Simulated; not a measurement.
**Ag: Ag → Au**

Base system: Ag in the hcp (Mg type) structure (space group P6_3/mmc, No. 194; a = 2.903 Å, c = 4.750 Å).

One thing is altered: every Ag is replaced by Au; the structure is relaxed again.

Method: plane-wave PAW DFT at the r2SCAN level (unnamed code 500 eV), no SOC, earlier PAW set. Settings: 18×18×10 k-points, 0.05 eV Fermi–Dirac smearing.

The volume per atom goes up by 0.259 Å³ (17.34 Å³ → 17.59 Å³) and the density rises by 8.26 g/cm³, from 10.33 g/cm³ to 18.59 g/cm³. The space group stays P6_3/mmc (No. 194) and the band gap is still zero. The small changes in c/a ratio and shortest interatomic distance are not given, since they depend strongly on the k-mesh.

Stability against distortions was not tested. This is not the structure that Au has at room temperature and ambient pressure. This is not the structure that Ag has at room temperature and ambient pressure.
